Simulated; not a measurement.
Hypothetical CsCl type InP, response to strain

Consider InP in the CsCl type structure (space group Pm-3m, No. 221; a = 3.449 Å; a hypothetical phase, not in the database extracts checked; relaxed with 0.1 eV smearing). Axes: x, y, z lie along the cube axes.

Strains are applied to the cell and any free atomic positions relax; under biaxial strain the out-of-plane vector relaxes too; under stress the whole cell relaxes.

Levels (PAW): PBE (420 eV, no spin-orbit coupling); PBEsol (420 eV, no spin-orbit coupling).

The base cell above is that of PBE; each level relaxes its own structures.

Notes on the quantities. energy relative to the base: free energy F at 0.1 eV Fermi-Dirac smearing, with the electronic entropy term. Differences as small as these depend on the smearing, so they are not zero-temperature elastic energies.

```json
[
 {"case": "biaxial strain +1.61 %, plane normal [001], relaxed out of plane", "energy relative to the base, PBE": "+0.2 meV/atom", "energy relative to the base, PBEsol": "+0.4 meV/atom"},
 {"case": "biaxial strain +1.64 %, plane normal [111], relaxed out of plane", "energy relative to the base, PBE": "+1.7 meV/atom", "energy relative to the base, PBEsol": "+2.2 meV/atom"},
 {"case": "uniaxial strain ε_yy = +2.37 %", "energy relative to the base, PBE": "+2.3 meV/atom", "energy relative to the base, PBEsol": "+2.7 meV/atom"},
 {"case": "uniaxial strain ε_zz = −2.58 %", "energy relative to the base, PBE": "+3.1 meV/atom", "energy relative to the base, PBEsol": "+3.5 meV/atom"},
 {"case": "uniaxial stress, 0.5 GPa tension along z", "energy relative to the base, PBE": "+0.7 meV/atom", "energy relative to the base, PBEsol": "+0.5 meV/atom"},
 {"case": "uniaxial stress, 2 GPa compression along z", "energy relative to the base, PBE": "+1.5 meV/atom", "energy relative to the base, PBEsol": "+2.3 meV/atom"}
]
```

The two levels differ by at most about 0.8 meV/atom. Near ties aside, they put the cases in the same order.

Under 2 GPa compression the cell distorts strongly: with PBE it shortens along z from 3.449 to 3.033 Å and widens to 3.676 Å along x and y (PBEsol: from 3.388 to 2.988 Å, and to 3.608 Å). Its small energy is therefore that of a strongly tetragonal cell, not of a small elastic strain.

Beyond what the load breaks, stability against distortions was not tested. The final runs are not spin-polarised.
